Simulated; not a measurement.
# TiO2, carrier doping

Start from TiO2 in the anatase structure (space group I4_1/amd, No. 141).

```xyz
6
Lattice="-1.8849 1.8849 4.7761 1.8849 -1.8849 4.7761 1.8849 1.8849 -4.7761" Properties=species:S:1:pos:R:3 pbc="T T T"
Ti     0.0000     1.8849     2.3880
Ti     0.0000     0.0000     0.0000
O      0.0000     1.8849     4.3703
O      0.0000     0.0000     7.5699
O      0.0000     1.8849     0.4058
O      0.0000     0.0000     1.9823
```

Carriers are added at fixed cell with a uniform background, and the atoms are relaxed at each density; the Fermi–Dirac width is that of 300 K.

The values are results of an electronic-structure code, PBEsol, PAW, cutoff 420 eV, no spin-orbit coupling, not measurements.

Notes on the quantities. Fermi level from band edge: Fermi level relative to the doped band's edge (positive inside the band; to 0.05 eV).

```json
[
 {"electron density (10^21 cm⁻³)": "2", "Fermi level from band edge (eV)": "0.50"},
 {"electron density (10^21 cm⁻³)": "7", "Fermi level from band edge (eV)": "?"},
 {"electron density (10^21 cm⁻³)": "10", "Fermi level from band edge (eV)": "0.85"},
 {"electron density (10^21 cm⁻³)": "20", "Fermi level from band edge (eV)": "1.00"}
]
```

Problem. Fit E_F = C n^s, fitted as a line in log–log form (a parabolic band gives s = 2/3) to the rows shown and predict the withheld row.

Solution. Least squares on the printed values gives C = 0.41 eV, s = 0.31 (largest residual 0.02 eV); this predicts 0.74 eV, and the run gives 0.80 eV, a miss larger than the fit's residuals and the rounding: one power law describes this band only roughly.

Carriers are added with a uniform compensating background; total energy and stress of such cells depend on the potential's zero and are not compared; many-body gap narrowing is missing at this level. Stability against distortions was not tested. The base started in C2/c and relaxed to I4_1/amd at this level. The final runs are not spin-polarised.
